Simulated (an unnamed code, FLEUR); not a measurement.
An unnamed-code input for a self-consistent single point of Y2Ni2Sn (Immm, 5 atoms in the cell) (DFT, LDA (PW92), plane waves, PAW files made with PBE):

Unnamed-code input:
```yaml
crystal:
  lattice:
    - [-2.135740, 2.797835, 4.146420]
    - [2.135740, -2.797835, 4.146420]
    - [2.135740, 2.797835, -4.146420]
  atoms:
    - { symbol: Y, position_ang: [0.000000, 2.797835, 1.685271] }
    - { symbol: Y, position_ang: [2.135740, -0.000000, 2.461149] }
    - { symbol: Ni, position_ang: [-0.000000, 1.185163, 4.146420] }
    - { symbol: Ni, position_ang: [2.135740, 1.612672, 0.000000] }
    - { symbol: Sn, position_ang: [0.000000, 0.000000, 0.000000] }
basis:
  ecutwfc: 30.9 Ry
kpoints:
  mp_grid:
    grid: [5, 5, 5]
hamiltonian:
  xc: lda
  pseudopotentials:
    paw: { folder: ./paw }
    kind: paw
scf:
  occupations:
    method: fermi_dirac
    width: 0.01 Ry
output:
  forces: true
  eigenvalues: true
  stress: true
```

Question: Give the FLEUR input for the same structure, mesh, smearing and functional.

Answer: This is the input that was run; spellings and numerical settings could be chosen otherwise.

Input of the input generator:

```
Y2Ni2Sn FLAPW
&input film=f /
-0.3926758018 0.5144081685 0.7623581513
0.3926758018 -0.5144081685 0.7623581513
0.3926758018 0.5144081685 -0.7623581513
10.2781064050
1.0 1.0 1.0

5
39 0.7032200000 0.2032200000 0.5000000000
39 0.2967800000 0.7967800000 0.5000000000
28 0.7118000000 0.5000000000 0.2118000000
28 0.2882000000 0.5000000000 0.7882000000
50 0.0000000000 0.0000000000 0.0000000000

&comp jspins=1 /
&exco xctyp='pz' /
&kpt div1=5 div2=5 div3=5 /
&end /
```

```xml
<?xml version="1.0" encoding="UTF-8" standalone="no"?>
<fleurInput fleurInputVersion="0.39">
   <comment>
      Y2Ni2Sn FLAPW                                                                                       
   </comment>
   <calculationSetup>
      <cutoffs Kmax="3.9" Gmax="11.7" GmaxXC="11.7" numbands="0"/>
      <scfLoop itmax="60" minDistance="0.00001" maxIterBroyd="25" imix="Anderson" alpha="0.05" precondParam="0.0" spinf="2.0"/>
      <coreElectrons ctail="T" frcor="F" kcrel="0" coretail_lmax="0"/>
      <xcFunctional name="pz" relativisticCorrections="F"/>
      <magnetism jspins="1"/>
      <soc l_soc="F" theta="0.0" phi="0.0" spav="F"/>
      <expertModes spex="0" secvar="F"/>
      <geometryOptimization l_f="T" forcealpha="1.0" forcemix="BFGS" epsdisp="0.00001" epsforce="0.00001"/>
      <ldaU l_linMix="F" mixParam="0.05" spinf="1.0"/>
   </calculationSetup>
   <cell>
      <bzIntegration valenceElectrons="68.0" mode="hist" fermiSmearingEnergy="0.00499791">
         <kPointListSelection listName="default-1"/>
         <!-- k-points included here -->
         <xi:include xmlns:xi="http://www.w3.org/2001/XInclude" href="kpts.xml"> </xi:include>
      </bzIntegration>
      <!-- symmetry operations included here -->
      <xi:include xmlns:xi="http://www.w3.org/2001/XInclude" href="sym.xml"> </xi:include>
      <bulkLattice scale="1.0">
         <bravaisMatrix>
            <row-1>   -4.0359636735690909     5.2871418914441701     7.8355981977804889</row-1>
            <row-2>    4.0359636735690909    -5.2871418914441701     7.8355981977804889</row-2>
            <row-3>    4.0359636735690909     5.2871418914441701    -7.8355981977804889</row-3>
         </bravaisMatrix>
      </bulkLattice>
   </cell>
   <atomSpecies>
      <species name="Yttrium (Y)" element="Y" atomicNumber="39">
         <mtSphere radius="2.68" gridPoints="925" logIncrement="0.014"/>
         <atomicCutoffs lmax="10" lnonsphr="8"/>
         <electronConfig flipSpins="F">
            <coreConfig>(1s1/2) (2s1/2) (2p1/2) (2p3/2) (3s1/2) (3p1/2) (3p3/2) (3d3/2) (3d5/2)</coreConfig>
            <valenceConfig>(4s1/2) (4p1/2) (4p3/2) (5s1/2) (4d3/2) (4d5/2)</valenceConfig>
            <stateOccupation state="(4d3/2)" spinUp="0.2" spinDown="0.2"/>
            <stateOccupation state="(4d5/2)" spinUp="0.3" spinDown="0.3"/>
         </electronConfig>
         <energyParameters s="5" p="5" d="4" f="4"/>
         <lo type="SCLO" l="0" n="4" eDeriv="0"/>
         <lo type="SCLO" l="1" n="4" eDeriv="0"/>
      </species>
      <species name="Nickel (Ni)" element="Ni" atomicNumber="28">
         <mtSphere radius="2.09" gridPoints="721" logIncrement="0.017"/>
         <atomicCutoffs lmax="8" lnonsphr="6"/>
         <electronConfig flipSpins="F">
            <coreConfig>(1s1/2) (2s1/2) (2p1/2) (2p3/2) (3s1/2)</coreConfig>
            <valenceConfig>(3p1/2) (3p3/2) (4s1/2) (3d3/2) (3d5/2)</valenceConfig>
            <stateOccupation state="(3d3/2)" spinUp="1.6" spinDown="1.6"/>
            <stateOccupation state="(3d5/2)" spinUp="2.4" spinDown="2.4"/>
         </electronConfig>
         <energyParameters s="4" p="4" d="3" f="4"/>
         <lo type="SCLO" l="1" n="3" eDeriv="0"/>
      </species>
      <species name="Tin (Sn)" element="Sn" atomicNumber="50">
         <mtSphere radius="2.63" gridPoints="909" logIncrement="0.014"/>
         <atomicCutoffs lmax="10" lnonsphr="8"/>
         <electronConfig flipSpins="F">
            <coreConfig>(1s1/2) (2s1/2) (2p1/2) (2p3/2) (3s1/2) (3p1/2) (3p3/2) (4s1/2) (3d3/2) (3d5/2) (4p1/2) (4p3/2)</coreConfig>
            <valenceConfig>(5s1/2) (4d3/2) (4d5/2) (5p1/2) (5p3/2)</valenceConfig>
            <stateOccupation state="(5p1/2)" spinUp="0.3333333333333" spinDown="0.3333333333333"/>
            <stateOccupation state="(5p3/2)" spinUp="0.6666666666667" spinDown="0.6666666666667"/>
         </electronConfig>
         <energyParameters s="5" p="5" d="5" f="4"/>
         <lo type="SCLO" l="2" n="4" eDeriv="0"/>
      </species>
   </atomSpecies>
   <atomGroups>
      <atomGroup species="Yttrium (Y)">
         <relPos label="                   1">-.2967800000 .2032200000 1.000/2.000</relPos>
         <relPos label="                   2">.2967800000 -.2032200000 1.000/2.000</relPos>
         <force calculate="T" relaxXYZ="TTT"/>
      </atomGroup>
      <atomGroup species="Nickel (Ni)">
         <relPos label="                   3">-.2882000000 1.000/2.000 .2118000000</relPos>
         <relPos label="                   4">.2882000000 1.000/2.000 -.2118000000</relPos>
         <force calculate="T" relaxXYZ="TTT"/>
      </atomGroup>
      <atomGroup species="Tin (Sn)">
         <relPos label="                   5">.0000000000 .0000000000 .0000000000</relPos>
         <force calculate="T" relaxXYZ="TTT"/>
      </atomGroup>
   </atomGroups>
   <output dos="F" band="F" slice="F">
      <checks vchk="F" cdinf="F"/>
      <bandDOS minEnergy="-.5*Htr" maxEnergy="0.5*Htr" sigma="0.015" storeEVData="T"/>
      <vacuumDOS vacdos="F" integ="F" star="F" nstars="0" locx1="0.0" locy1="0.0" locx2="0.0" locy2="0.0" nstm="0" tworkf="0.0"/>
      <unfoldingBand unfoldBand="F" supercellX="1" supercellY="1" supercellZ="1"/>
      <plotting iplot="0" polar="F">
         <plot TwoD="T" vec1="  1.0  0.0  0.0" vec2="  0.0  1.0  0.0" vec3="  0.0  0.0  1.0" zero="  0.0  0.0  0.0" file="plot"/>
      </plotting>
      <chargeDensitySlicing numkpt="0" minEigenval="0.0" maxEigenval="0.0" nnne="0" pallst="F"/>
      <specialOutput eonly="F"/>
      <magneticCircularDichroism mcd="F" energyLo="-10.0" energyUp="0.0"/>
   </output>
  <!-- We include the file relax.xml here to enable relaxations (see documentation) -->
  <xi:include xmlns:xi="http://www.w3.org/2001/XInclude" href="relax.xml"> <xi:fallback/> </xi:include>
</fleurInput>
```

Basis settings and potentials, where a program has them, do not carry over. This input uses DFT, LDA (Perdew-Zunger), all-electron FLAPW (FLEUR), scalar-relativistic valence. LDA parametrisations can differ slightly between programs. The width in Ry is rounded to four decimals.

The starting cell comes from a database of computed structures (which also holds hypothetical and non-ambient phases and stackings), without a prior relaxation at this level.
